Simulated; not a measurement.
## What O → Te does to KNbO3

Consider KNbO3 (space group P4mm, No. 99; a = 3.9927 Å, c = 4.2227 Å).

Perturbation: every O is replaced by Te, then cell and atoms are relaxed.

Calculations: PBE, PAW, 420 eV (no SOC). k-mesh 9×9×7 (Γ-centred); smearing 0.05 eV (Fermi–Dirac), for the changed cell.

```yaml
lattice_parameter_a: 526.4 pm (base 399.3 pm)
c/a ratio: 1.281 (base 1.058)
space_group: P4mm (No. 99) (base P4mm (No. 99))
shortest_interatomic_distance: 256.4 pm (base 183.4 pm)
band_gap: "zero (base 1.60 eV, an upper bound: an edge found on the path is not a true extremum)"
```

Final structure:

```xyz
5
Lattice="5.2636 0.0000 0.0000 0.0000 5.2636 0.0000 0.0000 0.0000 6.7438" Properties=species:S:1:pos:R:3 pbc="T T T"
Nb     2.6318     2.6318     2.0589
K      0.0000     0.0000     0.0710
Te     2.6318     2.6318     6.2384
Te     2.6318     0.0000     2.9170
Te     0.0000     2.6318     2.9170
```

Whether these cells are dynamically stable was not tested. As relaxed here, KNbTe3 is a hypothetical phase, not in the database extracts checked. All final runs are without spin polarisation. KNbTe3 changed shape or symmetry markedly on relaxing and may have left the parent's structure type. This is not the structure that KNbO3 has at room temperature and ambient pressure.
